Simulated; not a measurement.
A 53-atom cell of Mo vacancy + Si on the Mo site in bcc Mo, charge 0, off equilibrium (a step of a relaxation). Computed with PBE, PAW (plane waves to 420 eV). 4×4×4 shifted k-points, no spin polarisation. The relaxation began from host sites. No random moves were made, so the site's symmetry is held.

```
53
Lattice="9.482 0.000 0.000 0.000 9.482 0.000 0.000 0.000 9.482" Properties=species:S:1:pos:R:3 pbc="T T T"
Si     1.530     1.530     1.530
Mo    -0.023    -0.023     3.147
Mo     1.563     1.563     4.695
Mo     0.002     0.002     6.390
Mo     1.522     1.522     8.003
Mo    -0.023     3.147    -0.023
Mo     1.563     4.695     1.563
Mo     0.011     3.143     3.143
Mo     1.545     4.749     4.749
Mo     0.013     3.130     6.348
Mo     1.565     4.751     7.921
Mo     0.002     6.390     0.002
Mo     1.522     8.003     1.522
Mo     0.013     6.348     3.130
Mo     1.565     7.921     4.751
Mo     0.011     6.343     6.343
Mo     1.532     7.937     7.937
Mo     3.147    -0.023    -0.023
Mo     4.695     1.563     1.563
Mo     3.143     0.011     3.143
Mo     4.749     1.545     4.749
Mo     3.130     0.013     6.348
Mo     4.751     1.565     7.921
Mo     3.143     3.143     0.011
Mo     4.749     4.749     1.545
Mo     3.162     3.162     3.162
Mo     4.737     4.737     4.737
Mo     3.124     3.124     6.365
Mo     4.737     4.737     7.932
Mo     3.130     6.348     0.013
Mo     4.751     7.921     1.565
Mo     3.124     6.365     3.124
Mo     4.737     7.932     4.737
Mo     3.138     6.342     6.342
Mo     4.735     7.908     7.908
Mo     6.390     0.002     0.002
Mo     8.003     1.522     1.522
Mo     6.348     0.013     3.130
Mo     7.921     1.565     4.751
Mo     6.343     0.011     6.343
Mo     7.937     1.532     7.937
Mo     6.348     3.130     0.013
Mo     7.921     4.751     1.565
Mo     6.365     3.124     3.124
Mo     7.932     4.737     4.737
Mo     6.342     3.138     6.342
Mo     7.908     4.735     7.908
Mo     6.343     6.343     0.011
Mo     7.937     7.937     1.532
Mo     6.342     6.342     3.138
Mo     7.908     7.908     4.735
Mo     6.345     6.345     6.345
Mo     7.929     7.929     7.929
```

**Question.** Which atoms (counted from 1) feel the largest forces, and how much energy is released from this frame to the end of the relaxation?

**Answer.** 
| atom | Fx | Fy | Fz | size (eV/Å) |
|---|---|---|---|---|
| Mo5 | 0.45 | 0.45 | -0.50 | 0.81 |
| Mo13 | 0.45 | -0.50 | 0.45 | 0.81 |
| Mo37 | -0.50 | 0.45 | 0.45 | 0.81 |
| Mo17 | 0.36 | -0.39 | -0.39 | 0.66 |
| Mo41 | -0.39 | 0.36 | -0.39 | 0.66 |
| Mo49 | -0.39 | -0.39 | 0.36 | 0.66 |
From this frame to the end, the energy falls by 0.41 eV. This step overshot and lies above the starting structure: the whole relaxation from host sites releases only 0.10 eV.
